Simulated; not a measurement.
Take Mo3Si in the A15 (Cr3Si type) structure (space group Pm-3n, No. 223; a = 4.906 Å) as the base. Axes: x, y, z lie along the cube axes.

All numbers come from an electronic-structure code, PBE, PAW, cutoff 420 eV, spin-orbit coupling left out, earlier PAW set.

Base values:

The pressure is 0.0 GPa. The shortest interatomic distance is 2.453 Å.

Perturbation: the cell is compressed by 0.14 % along y with no lateral relaxation; the atoms relax in the strained cell.

**Question.** What does the calculation give for the pressure after the change?

**Answer.** The pressure (mean of the normal stresses, compression positive) goes from zero to 0.3 GPa.

**Question.** What does the calculation give for the shortest interatomic distance after the change?

**Answer.** The shortest interatomic distance falls by 0.14 %: it is now the Mo–Mo distance in the chains along y, which shorten with the cell. In the chains along x and z, the Mo–Mo distance stays at 2.453 Å.

**Question.** What happens to the energy relative to the base?

**Answer.** The energy is nearly the same.

Without a gap, meshes like the base's 10×10×10 leave anisotropic stresses uncertain by several tenths of a GPa, and small strain energies with them. Stability against distortions was not tested. The final runs are not spin-polarised.
